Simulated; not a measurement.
Consider the following.

```
CdIn2Te4
1.0
    6.42083     0.00000     0.00000
    0.00000     6.42083     0.00000
    3.21041    -3.21041     6.00563
Cd In Te
1 2 4
Direct
  0.00000   0.00000   0.00000
  0.50000   0.50000   0.00000
  0.25000   0.25000   0.50000
  0.08918   0.86437   0.27844
  0.86437   0.63238   0.72156
  0.63238   0.41407   0.27844
  0.41407   0.08918   0.72156
```

No spin polarisation.

Computed with PBEsol (plane waves to 420 eV, PAW, scalar-relativistic without spin-orbit coupling). Γ-centred 8×8×8 mesh, Fermi–Dirac width 0.05 eV.

Predict the gap character, band gap and pressure.

The gap character is direct at Γ, the band gap is 0.87 eV and the pressure (mean of the normal stresses, compression positive) is -0.56 GPa.

Spin-orbit coupling, missing from the scalar runs, can matter with Te. The cells carry an imposed strain or load. No phonon test of stability was made. The cell was made from CdIn₂Te₄ (space group I-4, No. 82) by this change: biaxial strain +3.00 %, plane normal [001], relaxed out of plane.

The program is a code for electronic structure.
